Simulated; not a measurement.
CdSe: x(As) = 0.5, 8 atoms, R3m

Start from CdSe in the zinc blende structure (space group F-43m, No. 216; a = 6.1963 Å).

The other end (x = 1) is CdAs in the zinc blende structure (space group F-43m, No. 216; a hypothetical phase, not in the database extracts checked): 28.84 Å³/atom, gap zero; this end may not be an ambient phase.

It is then changed as follows: As replaces 50.0 % of the Se, ordered in a cell of 8 atoms (starting symmetry R3m) and fully relaxed.

Calculations: PBE (PAW; 420 eV plane waves; no spin-orbit coupling). Settings: 13×13×13 k-points, 0.05 eV Fermi–Dirac smearing, for the changed cell.

```csv
quantity,base,changed,shift
volume per atom,29.74 Å³,29.28 Å³,-0.455 Å³
density,5.34 g/cm³,5.37 g/cm³,+0.03 g/cm³
band gap,0.49 eV,zero,–
mixing energy (to 0.01 eV only: unlike meshes or grids) (against an end that may be hypothetical),–,+0.02 eV/atom,–
mean first-shell distances,–,"Se–Cd 2.668 Å (end compound 2.683 Å), As–Cd 2.680 Å (end compound 2.656 Å)",–
```

Final structure:

```yaml
crystal:
  lattice:
    - [2.13842, 1.23462, 14.78838]
    - [-2.13842, 1.23462, 14.78838]
    - [0.00000, -2.46923, 14.78838]
  atoms:
    - { symbol: Se, position: [0.93788, 0.93788, 0.93788] }
    - { symbol: Se, position: [0.18896, 0.18896, 0.18896] }
    - { symbol: As, position: [0.43955, 0.43955, 0.43955] }
    - { symbol: As, position: [0.68886, 0.68886, 0.68886] }
    - { symbol: Cd, position: [0.99835, 0.99835, 0.99835] }
    - { symbol: Cd, position: [0.24898, 0.24898, 0.24898] }
    - { symbol: Cd, position: [0.49920, 0.49920, 0.49920] }
    - { symbol: Cd, position: [0.74822, 0.74822, 0.74822] }
```

These are small ordered cells, not random alloys; other orderings at the same x differ. Stability against distortions was not tested. The final runs are not spin-polarised. An odd electron count without spin: CdAs.
